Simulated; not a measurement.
Band gap of SrLaAlO4 (I4mm, No. 107, 7 atoms in the cell; start mp-1218184) at several levels of theory

No measured value is used here.

| level (code) | value (eV) |
|---|---|
| LDA | 2.98 |
| PBEsol | 3.01 |
| PBEsol+SOC | 2.98 (indirect) |
| r²SCAN | 3.55 |
| r²SCAN+SOC | 3.53 (indirect) |
| HSE06 | 4.58 |
| HSE06+SOC | 4.55 (indirect) |
| PBE0 | 5.32 |
| r²SCAN0 | 5.63 |

Computed values are for a static lattice. Levels without +SOC have no spin–orbit coupling; where heavier elements are present it shifts gaps, mostly down, and can invert bands.  Values are at the PBEsol cell. Cutoffs and k meshes differ between the levels. The program's density-functional and Hartree–Fock values are scalar-relativistic unless marked +SOC, with PAW data made under PBE.

The start is a Materials Project structure in which Sr and La are ordered on separate sites. It is a model: in real SrLaAlO4 (I4/mmm) they share one site at random, and the gap may differ from that of this ordered cell.

The program is a quantum-chemistry and plane-wave code.
